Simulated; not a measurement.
AlB2-type AlB2, treated with HSE06 (plane waves, PAW).

Settings: plane-wave cutoff 460 eV, 12×12×8 k mesh (along the axes of the cell as run), Fermi–Dirac smearing 0.05 eV, scalar-relativistic PAW data made under PBE.

Computed at the level's own relaxed cell.

Task: Give the computed equilibrium lattice constant a and lattice parameter c.

Result: 
- equilibrium lattice constant a: 2.992 Å
- lattice parameter c: 3.274 Å

Measured, for comparison: lattice constant a 3.006 Å, lattice parameter c 3.255 Å (300 K, not corrected to a static lattice, Al-deficient sample, Al0.89B2; as tabulated in Loa et al. (2002), arXiv:cond-mat/0206051). Computed (rounded) less measured: lattice constant a -0.5 %, lattice parameter c +0.6 %. A static lattice is as a rule a little smaller and stiffer than an uncorrected measurement, which can account for part of this.
